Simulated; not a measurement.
# (Hf,Ta)O(O,N): HfTaNO3

A 48-atom cell of (Hf,Ta)O(O,N) started in the polar orthorhombic (Pca2_1) structure, site fractions Hf 0.500, Ta 0.500, O 0.500, N 0.500, short-range order 0.00 among the nearest mixed sites of the first mixed sublattice (0 is random, a negative value favours unlike neighbours), space group P1 at the end.

The mixing enthalpy is taken against the end members in the polar orthorhombic (Pca2_1) type (which need not be the stable form of every end member), relaxed in the same cell and mesh.

These are PBE (plane waves to 420 eV, PAW) values and carry that method's errors. Scalar-relativistic, without spin–orbit coupling; the runs are not spin-polarised; PBE gaps are too small against experiment. Its k-point mesh 3×3×3, Fermi–Dirac width 0.01 eV.

```
Item                                                                                              Result
----------------------------------------------------------  --------------------------------------------
volume per atom                                                                                 11.13 Å³
O–Ta bonds (within 1.22 times the sum of covalent radii)    2.125 Å on average, from 1.936 to 2.749 (40)
Hf–O bonds (within 1.22 times the sum of covalent radii)    2.193 Å on average, from 1.968 to 2.367 (40)
N–Ta bonds (within 1.22 times the sum of covalent radii)    2.088 Å on average, from 1.952 to 2.240 (16)
Hf–N bonds (within 1.22 times the sum of covalent radii)    2.174 Å on average, from 2.051 to 2.326 (16)
mixing enthalpy per site of the first mixed sublattice                                           202 meV
departure of the mean lattice parameter from Vegard's line                                        +0.4 %
PBE gap over the mesh and listed points off it                                                   2.40 eV
```

```xyz
48
Lattice="5.2295 5.0032 5.0158 -5.2171 4.9950 -5.0204 -5.3151 4.9904 5.1171" Properties=species:S:1:pos:R:3 pbc="T T T"
Ta    -5.0336     6.3035     1.2373
Hf     0.1196     1.3209     1.2638
Hf     0.1324     6.3981     1.1811
Ta     0.2595     6.3083     6.1436
Ta    -0.2332     8.5105     3.8114
Hf    -5.3778    13.5989     3.8291
Hf    -5.5153     8.7240     3.7705
Ta    -5.4911     8.5375    -1.3024
Hf    -2.7998     6.3452     3.8410
Ta    -2.7862     6.4486    -1.2320
Ta     2.4658     6.3435     3.7368
Hf    -2.8872    11.3725     3.7518
Ta    -2.3996     8.5226     1.2147
Ta    -2.5123     8.6990     6.2470
Hf    -7.8153     8.6839     1.2729
Hf    -2.4894     3.5882     1.2670
O     -3.3944     5.3332     1.9478
O     -3.2865     5.4192    -3.0278
O      2.0224     5.3035     1.9506
O     -3.3162    10.1465     1.8680
O     -1.9257     9.6189     4.5255
O      3.3309     4.8014     4.5293
O     -1.9717     4.7466    -0.6524
O     -1.8677     4.6206     4.4578
O     -4.5743     5.3682     4.5362
O     -4.5847     5.2902    -0.5310
O      0.7246     5.2809     4.3019
O     -4.5723    10.2578     4.5658
O     -0.6802     9.6046     1.9838
O     -0.7547     9.7515     6.9055
O     -5.9457     9.7744     1.9616
O     -0.6978     4.6542     1.9847
N     -1.4724     7.3753     2.5526
O     -6.9274    12.5197     2.6049
O     -6.7964     7.3025     2.5552
N     -6.6114     7.2887    -2.4562
O     -3.8476     7.7486     5.1000
N     -3.8789     7.6652    -0.0158
N      1.4345     7.5915     4.8861
N     -3.8792    12.6926     5.0463
N     -1.1997     7.3115     5.1495
N     -1.2920     7.2992    -0.0777
O     -1.1983     2.3495    -0.0846
O     -6.4169     7.2949     0.0992
O     -4.1764     7.6086     2.5236
O      1.1801     2.7624     2.4792
O      1.1774     7.6955     2.5022
N      1.0383     7.5597     7.4230
```
